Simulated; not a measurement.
**Carrier properties of Mg2Si under load (space group I4/mmm)**

```xyz
3
Lattice="0.0000 3.1266 3.1850 3.1266 0.0000 3.1850 3.1266 3.1266 0.0000" Properties=species:S:1:pos:R:3 pbc="T T T"
Mg     1.5633     1.5633     1.5925
Mg     4.6899     4.6899     4.7776
Si     0.0000     0.0000     0.0000
```

All values below come from r2SCAN with spin-orbit coupling, rigid bands (plane waves, PAW). Condition of this run: biaxial stress xx = yy = 2 GPa (compression positive) (the target of the relaxation). Geometry: cell and atoms relaxed with r2SCAN, then loaded as said.

```yaml
band_gap: 0.35 eV
electron conductivity mass (300 K, dilute): 0.32 (x), 0.32 (y), 0.23 (z) mₑ
hole conductivity mass (300 K, dilute): 0.37 (x), 0.37 (y), 0.45 (z) mₑ
effective density of states N_c (300 K): 8.1e18 cm⁻³
effective density of states N_v (300 K): 2.7e19 cm⁻³
density_of_states_mass_electrons: 0.47 mₑ
density_of_states_mass_holes: 1.04 mₑ
Seebeck coefficient, n-type 1e19 cm⁻³, 300 K: -216 μV/K
Seebeck coefficient, p-type 1e19 cm⁻³, 300 K: 337 μV/K
best p-type power factor at 300 K for τ = 10 fs (best axis; densities from 1e16 to 1e21 cm⁻³ tried, whether or not they can be reached): 20.0 μW/(cm·K²) at 3e20 cm⁻³
```

Rigid bands; masses and Seebeck coefficients take one relaxation time τ for all states and one kind of carrier; polarons and phonon drag are left out.
